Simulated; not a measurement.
Cubic perovskite RbCaF3 (cubic form, which distorts at low temperature), treated with PBEsol-D3(BJ) (PAW).

Settings: plane-wave cutoff 520 eV, 8×8×8 k mesh, Fermi–Dirac smearing 0.01 eV, scalar-relativistic PAW data made under PBE.

Properties against volume:

```tsv
V (Å³/atom)	P (GPa)	direct gap at Γ (eV)	smallest gap on the k mesh (eV)
15.981	4.05	7.059	6.998
16.321	2.54	6.959	6.878
16.661	1.20	6.862	6.764
17.002	0.00	6.769	6.655
17.342	-1.07	6.677	6.552
17.682	-2.02	6.589	6.452
18.022	-2.87	6.503	6.357
```

The fundamental gap (6.66 eV at the equilibrium volume, with added k points) lies elsewhere than Γ–Γ.

Note: the relaxation could not lower the start's symmetry, so the cell can be a saddle point above a distorted one.

Spin–orbit coupling is not included.
